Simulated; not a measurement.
Structure of amorphous Ge-Sb-Te (Ge$_{18}$Sb$_{18}$Te$_{45}$) (periodic cell): The frame is taken from the quench, at a set temperature of 495 K (mean kinetic temperature of the ramp that ends there 507 K), run with the CHGNet potential and a short-range wall. The volume is set by the preparation, not predicted. It is a model cell: composition and starting density were chosen by hand, and all elements were melted together. Levels lie close to the Fermi energy in this frame, and no moments were tried. The stretch lasted under a few ps.

```
Ge2Sb2Te5
1.0
   13.79206     0.00000     0.00000
    0.00000    13.79206     0.00000
    0.00000     0.00000    13.79206
Ge Sb Te
18 18 45
Direct
  0.03147   0.19670   0.12907
  0.11893   0.43446   0.94654
  0.27170   0.56258   0.34724
  0.25544   0.78103   0.35471
  0.86935   0.63895   0.35022
  0.75923   0.82732   0.82704
  0.26698   0.78118   0.86437
  0.47500   0.55711   0.10650
  0.17924   0.69198   0.11815
  0.21642   0.43215   0.54317
  0.87090   0.74928   0.58953
  0.53179   0.03703   0.11194
  0.44474   0.40953   0.85959
  0.06666   0.02352   0.35634
  0.68230   0.05927   0.22940
  0.02620   0.63345   0.86534
  0.52222   0.42262   0.35493
  0.09441   0.96214   0.56046
  0.03579   0.26451   0.89155
  0.96107   0.67289   0.11404
  0.97529   0.99387   0.10717
  0.22432   0.81821   0.63728
  0.77391   0.76833   0.05415
  0.62246   0.35374   0.62465
  0.70618   0.06488   0.57949
  0.70976   0.61908   0.82811
  0.25397   0.99274   0.09260
  0.41271   0.05839   0.38872
  0.70305   0.83838   0.24429
  0.00118   0.21556   0.57735
  0.40144   0.07108   0.95000
  0.92313   0.42886   0.55192
  0.55035   0.63945   0.58298
  0.48798   0.24302   0.48556
  0.77920   0.05470   0.03821
  0.68772   0.38609   0.10580
  0.67282   0.86147   0.65380
  0.12945   0.87884   0.24589
  0.67866   0.30191   0.42920
  0.27324   0.51594   0.15657
  0.13647   0.34120   0.69554
  0.79935   0.43098   0.31777
  0.26649   0.28337   0.89725
  0.59024   0.15201   0.95594
  0.32135   0.36804   0.37405
  0.37073   0.87802   0.50792
  0.93874   0.48653   0.74234
  0.22712   0.58606   0.85423
  0.54341   0.17587   0.67161
  0.73013   0.53766   0.60715
  0.45078   0.46608   0.64412
  0.60405   0.86613   0.98536
  0.89360   0.97185   0.56747
  0.22970   0.17553   0.17754
  0.64654   0.43063   0.85828
  0.03628   0.05609   0.88929
  0.92778   0.16012   0.30355
  0.89206   0.89292   0.26790
  0.33535   0.79643   0.04120
  0.22065   0.10109   0.47477
  0.38985   0.89861   0.25781
  0.55884   0.23616   0.21215
  0.88916   0.52790   0.97730
  0.82803   0.04319   0.84495
  0.98217   0.79078   0.74476
  0.67141   0.58368   0.15343
  0.83063   0.24052   0.69471
  0.63304   0.98188   0.39777
  0.41226   0.38064   0.04427
  0.66951   0.70946   0.40726
  0.04732   0.35760   0.40379
  0.14232   0.09040   0.69684
  0.05886   0.57947   0.30988
  0.46163   0.61596   0.39475
  0.84244   0.24827   0.01296
  0.23266   0.60949   0.62656
  0.00669   0.39926   0.11308
  0.04878   0.80814   0.98018
  0.35678   0.94373   0.79452
  0.00846   0.72073   0.46682
  0.51850   0.63851   0.89836
```

Level of theory: PBE, scalar-relativistic without spin-orbit coupling, PAW (unnamed code default set, large-core Te) (plane waves to 420 eV). Sampling: the zone centre alone; Fermi-Dirac width 0.05 eV; no spin polarisation. One k-point is coarse where levels lie close to the Fermi energy, as here: forces can move by some tenths of an eV/Å on a denser mesh.

**Question.** What static pressure (without the ions' kinetic part) does the frame have on this sampling and cutoff?

**Answer.** 1.90 GPa

**Question.** List the forces that the calculation returns.

**Answer.** 
| atom | Fx | Fy | Fz |
|---|---|---|---|
| Ge1 | 0.09 | -0.23 | 0.33 |
| Ge2 | 0.32 | 0.20 | 0.23 |
| Ge3 | -0.28 | 0.17 | 0.49 |
| Ge4 | 0.67 | -0.14 | 0.37 |
| Ge5 | -0.66 | -0.02 | -0.35 |
| Ge6 | 0.30 | 0.60 | 0.11 |
| Ge7 | -0.38 | 0.63 | -0.13 |
| Ge8 | 0.18 | 0.49 | -0.43 |
| Ge9 | 0.24 | 0.43 | 0.06 |
| Ge10 | -0.02 | -0.01 | -0.92 |
| Ge11 | -1.18 | 0.56 | 0.69 |
| Ge12 | -0.20 | -0.38 | -0.17 |
| Ge13 | -0.05 | 0.68 | -0.54 |
| Ge14 | -0.39 | 0.53 | 1.05 |
| Ge15 | 0.20 | 0.80 | -0.02 |
| Ge16 | 0.18 | 0.15 | -0.75 |
| Ge17 | -0.01 | 0.13 | -0.73 |
| Ge18 | 0.09 | -0.69 | -0.49 |
| Sb19 | -0.37 | -0.04 | -0.76 |
| Sb20 | -0.05 | -0.36 | 0.66 |
| Sb21 | 0.06 | 0.27 | -0.57 |
| Sb22 | -0.33 | 0.48 | 0.38 |
| Sb23 | -0.58 | -0.11 | -0.11 |
| Sb24 | 1.35 | 0.87 | 1.22 |
| Sb25 | 0.28 | 0.31 | 0.16 |
| Sb26 | 0.65 | 0.60 | -0.01 |
| Sb27 | -0.50 | -0.18 | 0.41 |
| Sb28 | 0.15 | 0.45 | 0.02 |
| Sb29 | -0.90 | -0.02 | -0.61 |
| Sb30 | -0.27 | -0.14 | 0.04 |
| Sb31 | -0.37 | 0.26 | -0.11 |
| Sb32 | -0.72 | -0.02 | -0.71 |
| Sb33 | -0.20 | 0.53 | 0.45 |
| Sb34 | -1.05 | -0.74 | -0.25 |
| Sb35 | 0.21 | -0.64 | 0.59 |
| Sb36 | 0.02 | -0.42 | 0.16 |
| Te37 | -0.18 | -0.06 | 0.05 |
| Te38 | 0.22 | -0.44 | -0.67 |
| Te39 | 0.67 | -0.29 | -0.51 |
| Te40 | -0.56 | 0.25 | -0.22 |
| Te41 | 0.04 | -0.49 | 0.64 |
| Te42 | 0.30 | 0.02 | -0.60 |
| Te43 | -0.30 | -0.17 | -0.10 |
| Te44 | 0.15 | 0.32 | -0.49 |
| Te45 | -0.20 | -0.44 | -0.02 |
| Te46 | 0.26 | -0.60 | 0.05 |
| Te47 | 0.20 | 0.32 | 1.07 |
| Te48 | 0.02 | -0.65 | 0.34 |
| Te49 | -1.11 | -1.37 | 1.16 |
| Te50 | 0.54 | 0.98 | 0.03 |
| Te51 | -0.69 | -0.29 | -0.04 |
| Te52 | -0.23 | 0.07 | -0.39 |
| Te53 | 0.43 | -0.29 | 0.02 |
| Te54 | -0.06 | 0.42 | 0.49 |
| Te55 | 0.15 | -1.67 | 0.49 |
| Te56 | 0.25 | -0.48 | -0.26 |
| Te57 | 0.24 | 0.39 | -0.22 |
| Te58 | 0.43 | -0.59 | 0.66 |
| Te59 | 0.49 | -0.87 | 0.28 |
| Te60 | -0.37 | 0.62 | -0.21 |
| Te61 | 0.30 | -0.16 | -1.01 |
| Te62 | 0.03 | -0.08 | 0.24 |
| Te63 | -0.52 | 0.07 | -0.11 |
| Te64 | -0.10 | -0.74 | -0.89 |
| Te65 | -0.21 | 0.31 | 0.13 |
| Te66 | 0.08 | 0.93 | 0.20 |
| Te67 | 0.05 | 0.16 | -0.22 |
| Te68 | -0.89 | 0.15 | 0.51 |
| Te69 | 0.63 | -0.44 | 0.79 |
| Te70 | 0.44 | -0.19 | -0.03 |
| Te71 | 0.61 | 0.21 | -0.41 |
| Te72 | 0.29 | -0.14 | 0.24 |
| Te73 | 0.69 | -0.60 | -0.56 |
| Te74 | 0.17 | 0.21 | -0.42 |
| Te75 | -0.02 | 0.34 | -0.15 |
| Te76 | -0.04 | -0.08 | -0.25 |
| Te77 | 0.56 | 0.31 | 0.79 |
| Te78 | 0.35 | 0.39 | -0.01 |
| Te79 | 0.27 | -0.08 | -0.15 |
| Te80 | 0.85 | -0.24 | -0.42 |
| Te81 | -0.69 | 0.00 | 0.37 |
(forces in eV/Å)
